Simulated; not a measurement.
Consider this model of amorphous Si24O47H2.

```xyz
73
Lattice="10.4600 0.0000 0.0000 0.0000 10.4600 0.0000 0.0000 0.0000 10.4600" Properties=species:S:1:pos:R:3 pbc="T T T"
Si     5.2793     4.7175     4.3061
Si     0.7248     8.4838     8.8688
Si     0.5183     4.8431     1.1316
Si     6.7464     7.5074    10.2938
Si     7.7509     2.6507     4.5269
Si     7.0341     7.3208     4.5018
Si     3.4227     4.0810     1.7343
Si     9.1524     2.3125     1.6816
Si     3.8307     3.2401     6.6284
Si     7.1634    10.1820     5.3895
Si     2.0373     1.2303     5.4674
Si     4.8185     5.1365     0.1303
Si     6.1880     6.5842     7.3855
Si     9.0788     7.3340     2.0641
Si     0.1472     9.9291     1.2921
Si     3.2096     6.7550     8.3215
Si     6.9837     2.7950     9.8478
Si     4.8294     9.6880     1.9996
Si     5.4335    10.4474     9.7067
Si     4.5718     0.4227     6.8449
Si     9.9611     0.2512     6.8870
Si     9.0957     3.1132     7.4420
Si     0.5135     5.5381     8.4647
Si     2.6430     1.1174     2.4871
O      3.7587     5.9520     9.6234
O      2.3439     2.6498     6.2136
O      6.9927     8.9643     4.2971
O      9.9748     8.7213     2.2372
O      8.0764     7.5863     0.7830
O      2.0076     1.6073     3.8911
O      4.4301    10.4475     8.4186
O      5.8589    10.0297     6.3485
O      3.6955     3.6476     8.1964
O      0.7157     4.9657     9.9730
O      4.2838     4.3962     5.5678
O      6.2607     9.0476     9.9543
O     10.0483     6.0544     1.7137
O      4.5356     0.1157     0.5976
O      7.8680     3.2879     8.5346
O      0.1982     9.5512     7.7712
O      6.4189     1.2910     9.5565
O      7.0915     1.1614     4.6375
O      8.5607    10.1422     6.2561
O      7.8894     2.7234     0.7338
O      4.5636     7.0608     7.4093
O      5.8628     3.9653    10.0433
O      4.3354     4.3682     3.0415
O      3.0631     2.4611     1.6317
O      1.9936     4.9037     1.8307
O      0.5473     0.6318     5.7072
O     10.3668     7.0634     8.6114
O      8.7613     2.5453     3.2490
O      7.0929     7.2201     6.1545
O      0.4060     9.1909    10.3060
O      6.5979     3.7571     4.2529
O      4.9209     2.0112     6.6306
O      2.3425     8.1151     8.7087
O     10.0799     4.4295     7.6374
O      1.5892     0.0945     1.7486
O      6.2253     4.9734     7.1938
O      6.9826     6.9281     8.7775
O      8.5574     3.0840     5.8963
O      5.7786     6.2911     4.1670
O      2.0025     5.7350     7.7307
O      9.5718     0.7594     1.3186
O      3.9188     0.1965     2.9775
O      5.7627     6.4322     0.6135
O     10.3672     3.3537     1.3868
O      3.1715     0.1497     6.0183
O      9.7456     1.6389     7.7612
O      8.2782     6.9423     3.4656
H      2.9019     4.1867     8.3542
H      6.8227     4.4693     7.7831
```

Calculation: PBE, scalar-relativistic without spin-orbit coupling (plane waves to 420 eV, PAW). The usual formal charges leave 4 electrons over, so the level spacing at the Fermi energy parts defect or band states and needn't be the band gap.

Preparation: random packing, a CHGNet melt and quench, and a DFT relaxation. O atoms were pushed apart under 1.9 Å during the dynamics, to hinder bonds among them. The hot cell started wider than the set density and was brought back towards it in steps. It is the lowest in DFT energy of 2 quenches. It is a model cell: composition and starting density were chosen by hand, and all elements were melted together. No dispersion term was used. Its density started from a set value of 2.07 and ended at 2.07 g/cm³. Cooling (nominally 200 K/ps over its main leg) ran many orders faster than in experiment, which tends to leave more defects and strain. Values belong to this one cell and scatter from quench to quench. The volume was held where the preparation left it, at a PBE pressure of -2.4 GPa (tension). Stress components on the final sampling reach 4.0 GPa.

Cut-offs for bonds: Si-Si 2.60 Å, Si-O 1.90 Å, Si-H 1.70 Å, O-O 1.58 Å, O-H 1.16 Å, H-H 0.90 Å. Two cations that share two anions don't count as bonded, nor two that share one unless they lie closer than Si-Si 2.38 Å.

Q: Give the coordination numbers, mean bond lengths and angles.

A: 
- Mean coordination of Si by anions: 3.83 (1 with 2, 2 with 3, 21 with 4); one Si-Si bond besides
- Mean coordination of O: 2.00 (47 with 2)
- Mean coordination of H: 1.00 (2 with 1)
- Mean Si-O bond: 1.643 Å (spread 0.016 Å, 92 counted)
- Mean Si-Si bond: 2.374 Å (spread 0.000 Å, 1 counted)
- Mean O-H bond: 0.976 Å (spread 0.003 Å, 2 counted)
- Bond angle at Si: mean 109.4°, spread 5.4°
- Bond angle at O: mean 145.9°, spread 16.0°

Q: Which atoms depart from the most common coordination of their element?

A: Si18 has 2 (O66 1.65 Å, O38 1.69 Å). Si7 and Si12 have 3 O neighbours each; the Si-Si bond between them takes the fourth place.
